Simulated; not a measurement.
A structure of (Ti,Mo)Si2 alloy cell MoTiSi4 (TiSi2 (C54) type start) off equilibrium:

```yaml
crystal:
  lattice:
    - [-4.77080, 3.99930, -4.36139]
    - [4.77080, 3.99930, 4.36139]
    - [4.77080, 3.99930, -4.36139]
  atoms:
    - { symbol: Ti, position: [0.75000, 0.00000, 0.25000] }
    - { symbol: Ti, position: [0.00000, 0.50000, 0.50000] }
    - { symbol: Ti, position: [0.25000, 0.00000, 0.75000] }
    - { symbol: Ti, position: [0.50000, 0.50000, 0.00000] }
    - { symbol: Mo, position: [0.87500, 0.50000, 0.12500] }
    - { symbol: Mo, position: [0.12500, 0.00000, 0.37500] }
    - { symbol: Mo, position: [0.37500, 0.50000, 0.62500] }
    - { symbol: Mo, position: [0.62500, 0.00000, 0.87500] }
    - { symbol: Si, position: [0.09524, 0.34524, 0.25000] }
    - { symbol: Si, position: [0.34524, 0.84524, 0.50000] }
    - { symbol: Si, position: [0.59524, 0.34524, 0.75000] }
    - { symbol: Si, position: [0.84524, 0.84524, 0.00000] }
    - { symbol: Si, position: [0.40476, 0.65476, 0.25000] }
    - { symbol: Si, position: [0.65476, 0.15476, 0.50000] }
    - { symbol: Si, position: [0.90476, 0.65476, 0.75000] }
    - { symbol: Si, position: [0.15476, 0.15476, 0.00000] }
    - { symbol: Si, position: [0.78491, 0.65991, 0.37500] }
    - { symbol: Si, position: [0.03491, 0.15991, 0.62500] }
    - { symbol: Si, position: [0.28491, 0.65991, 0.87500] }
    - { symbol: Si, position: [0.53491, 0.15991, 0.12500] }
    - { symbol: Si, position: [0.46509, 0.34009, 0.37500] }
    - { symbol: Si, position: [0.71509, 0.84009, 0.62500] }
    - { symbol: Si, position: [0.96509, 0.34009, 0.87500] }
    - { symbol: Si, position: [0.21509, 0.84009, 0.12500] }
```

Computed with PBE (plane waves to 420 eV, PAW). No spin–orbit coupling; the runs are not spin-polarised. Its k-point mesh 5×5×5, Fermi–Dirac width 0.05 eV.

Question: What forces act on the atoms (eV/Å, in the order given), and what is the pressure?

Answer: 
| atom | Fx | Fy | Fz |
|---|---|---|---|
| Ti1 | 0.000 | 0.000 | 0.000 |
| Ti2 | 0.000 | 0.000 | 0.000 |
| Ti3 | 0.000 | 0.000 | 0.000 |
| Ti4 | 0.000 | 0.000 | 0.000 |
| Mo5 | 0.000 | 0.000 | 0.000 |
| Mo6 | 0.000 | 0.000 | 0.000 |
| Mo7 | 0.000 | 0.000 | 0.000 |
| Mo8 | 0.000 | 0.000 | 0.000 |
| Si9 | 0.000 | -0.001 | 0.000 |
| Si10 | 0.000 | -0.001 | 0.000 |
| Si11 | 0.000 | -0.001 | 0.000 |
| Si12 | 0.000 | -0.001 | 0.000 |
| Si13 | 0.000 | 0.001 | 0.000 |
| Si14 | 0.000 | 0.001 | 0.000 |
| Si15 | 0.000 | 0.001 | 0.000 |
| Si16 | 0.000 | 0.001 | 0.000 |
| Si17 | 0.000 | 0.235 | 0.000 |
| Si18 | 0.000 | 0.235 | 0.000 |
| Si19 | 0.000 | 0.235 | 0.000 |
| Si20 | 0.000 | 0.235 | 0.000 |
| Si21 | 0.000 | -0.235 | 0.000 |
| Si22 | 0.000 | -0.235 | 0.000 |
| Si23 | 0.000 | -0.235 | 0.000 |
| Si24 | 0.000 | -0.235 | 0.000 |

Pressure: -1.12 GPa.
